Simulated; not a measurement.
MgSe (F-43m, No. 216, 2 atoms in the cell; start mp-13031; a measured phase of this formula has another space group), treated with PBEsol (plane waves, PAW).

Numerical settings: plane-wave cutoff 520 eV, 10×10×10 k mesh, Fermi–Dirac smearing 0.01 eV, scalar-relativistic PAW data made under PBE.

Cell (relaxed with PBEsol):

Space group F-43m (No. 216); a = 5.937 Å, b = 5.937 Å, c = 5.937 Å, α = 90.00°, β = 90.00°, γ = 90.00°

```json
[
 {"atom": "Mg", "site": "4a", "symmetry": "-43m", "x": "0.0000", "y": "0.0000", "z": "0.0000"},
 {"atom": "Se", "site": "4c", "symmetry": "-43m", "x": "0.2500", "y": "0.2500", "z": "0.2500"}
]
```
(The calculation used a cell of 2 atoms; values per cell refer to that cell.)

Task: Predict the band gap.

Result: 
- band gap: 2.52 eV (direct)

Spin–orbit coupling is not included.

The computed numbers hold no vibrational or temperature effects.

A start named mp-… is a Materials Project structure, which need not be a measured phase.
